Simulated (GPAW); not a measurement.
## Relaxation of cell and atoms of CsK3 (Fm-3m, 4 atoms in the cell) at several settings

```
CELL_PARAMETERS angstrom
      0.00000     5.54686     5.54686
      5.54686     0.00000     5.54686
      5.54686     5.54686     0.00000
ATOMIC_POSITIONS crystal
  K  0.25000 0.25000 0.25000
  K  0.75000 0.75000 0.75000
  K  0.50000 0.50000 0.50000
  Cs 0.00000 0.00000 0.00000
```

Base: PBEsol, GPAW PAW datasets PBEsol (made by gpaw-setup) in GPAW. Its settings: mode = pw; ecut = 600 eV; xc = PBEsol; kpts = 4 4 4; mesh shift (steps) = 0 0 0; occupations.name = methfessel-paxton; occupations.width = 0.1 eV; occupations.order = 0; nbands = -12; symmetry.symmorphic = false; symmetry.tolerance = 0.0005; maxiter = 100. Starting volume 85.33 Å³ per atom.

Each line gives the change from the base single point and the result:

- convergence.density: default → 1e-05 e/electron; dispersion: default → d3bj; optimizer: default → BFGS; fmax: default → 0.05 eV/Å [DFT PBEsol-D3(BJ), plane waves, GPAW PAW datasets PBEsol (made by gpaw-setup)]: pressure 0.01 GPa; final cell a = b = c = 7.4561 Å, α = β = γ = 60.00°; final volume per atom 73.28 Å³; relaxation steps 2.
- ecut: 600 eV → 360 eV; convergence.density: default → 1e-05 e/electron; optimizer: default → BFGS; fmax: default → 0.05 eV/Å: final cell a = b = c = 7.182 Å, α = β = γ = 60.00°; final volume per atom 65.50 Å³; relaxation steps 4; free energy against the base single point 114.2 meV/atom. This cutoff is too low for the stress: Pulay stress shrinks the cell too far, so the volume is not the PBEsol equilibrium. The energy difference from the unrelaxed cell is no relaxation energy: it mixes the change of cutoff with the cost of squeezing the cell too far.

The starting cell comes from a database of computed structures (which also holds hypothetical and non-ambient phases and stackings), without a prior relaxation at this level.

Left out of this page: 1 run of the series held back from this collection.
